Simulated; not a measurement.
CaO: strain along the normal

CaO (rock salt, Fm-3m, 14.092 Å³/atom at rest) under an equal strain ε in the (111) plane with the normal axis free, as in a coherent film. PBE in a plane-wave DFT program (PAW, default set), 420 eV, 12×12×12 Γ-centred mesh, Fermi-Dirac smearing 0.05 eV; ions are relaxed within the symmetry of each cell.

Here s stands for strain and y for normal strain.

```
strain (%)  normal strain (%)
----------  -----------------
-1.25                    0.67
-0.83                    0.44
-0.42                    0.22
0.00                     0.00
0.42                    -0.22
0.83                    -0.44
1.25                    -0.66
2.50                        ?
```

Taking a straight line for y over the 7 complete rows: Means: s 0, y 0.001. About the means, the sum of products is -2.5777 and the sum of squares of s is 4.8556; the slope is their ratio. Least squares gives y = 0.001 - 0.5309·s. Residuals (row less fit): 0.005, -0.002, -0.004, -0.001, 0.002, 0.000, 0.003; standard error 0.003 (degrees of freedom: 5). The slope, -0.53 ± 0.00, is the elastic response of the normal axis.

Question: What does the fit predict for y at s = 2.50, and how far is the calculated value from it?

Answer: y = 0.001 - 0.5309 × 2.50 = -1.326%. The calculation gives -1.33%, which the fit meets to the printed digits. The row lies outside the fitted rows, so this is an extrapolation. The fitted rows scatter only by rounding.

Rows are the converged runs of the series near zero and its far end; series whose fitted rows scatter by over a few per cent of the range, as at a crossing or softening among them, aren't shown in this form. Most that stay on the fit to the last digits aren't either.
